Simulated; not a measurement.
Levels about the gap of amorphous silicon carbide (Si48C80) (128 atoms in a cell of 1360 Å³, 2.82 g/cm³; zone centre alone, so wide bands show as single levels with stretches between that a denser mesh fills), at the geometry that PBE relaxed, where it gives 0.0 GPa on a denser mesh. The participation number counts the atoms over which a state spreads; weights are charges in smoothed Voronoi cells. The levels come from a single point, so bond lengths are those of that geometry. Method of the levels: PBE, scalar-relativistic without spin-orbit coupling. Sampling: the zone centre alone; Fermi-Dirac width 0.05 eV; no spin polarisation. At PBE the highest filled level has a participation number of 19.9, and the lowest empty level, 0.30 eV above it at the zone centre, one of 34.0. This spacing is a value of this cell and of the zone centre alone, and a denser mesh may change it.

The cell was made by melting and quenching with the CHGNet potential and then relaxed with DFT. The hot cell started wider than the set density and was brought back towards it in steps. It is the lowest in DFT energy of 4 quenches. It is a model cell: composition and starting density were chosen by hand, and all elements were melted together. No dispersion term was used. A short ab initio anneal came between quench and relaxation. Its density started from a set value of 2.75 and ended at 2.82 g/cm³. Cooling (nominally 220 K/ps over its main leg) ran many orders faster than in experiment, which tends to leave more defects and strain. A cell of this size samples the disorder only roughly. Volume and shape were free in the relaxation. On a 2×2×2 Γ-centred mesh force components of up to 0.13 eV/Å stay, since the relaxation ran on one k-point at (1/4, 1/4, 1/4).

| E - E(highest filled), eV | filling | participation number | largest on | weight C | weight Si |
|---|---|---|---|---|---|
| -0.93 | filled | 40.0 | C, 3 neighbours | 0.62 | 0.38 |
| -0.85 | filled | 74.3 | C, 3 neighbours | 0.69 | 0.31 |
| -0.69 | filled | 29.7 | Si, 4 neighbours | 0.56 | 0.44 |
| -0.61 | filled | 23.3 | Si, 5 neighbours | 0.57 | 0.43 |
| -0.43 | filled | 28.4 | C, 3 neighbours | 0.69 | 0.31 |
| -0.28 | filled | 30.3 | C, 3 neighbours | 0.76 | 0.24 |
| 0.00 | filled | 19.9 | C, 3 neighbours | 0.75 | 0.25 |
| 0.30 | empty | 34.0 | C, 3 neighbours | 0.71 | 0.29 |
| 0.33 | empty | 18.9 | C, 3 neighbours | 0.71 | 0.29 |
| 0.48 | empty | 31.3 | Si, 4 neighbours | 0.59 | 0.41 |
| 0.60 | empty | 35.3 | C, 3 neighbours | 0.74 | 0.26 |
| 0.71 | empty | 38.3 | C, 3 neighbours | 0.65 | 0.35 |
| 0.78 | empty | 37.0 | C, 3 neighbours | 0.68 | 0.32 |
| 0.91 | empty | 55.7 | C, 3 neighbours | 0.67 | 0.33 |

Most localised among these is the empty level at +0.33 eV, on a C atom, which has 3 neighbours (C 1.45 Å, C 1.46 Å, C 1.49 Å).
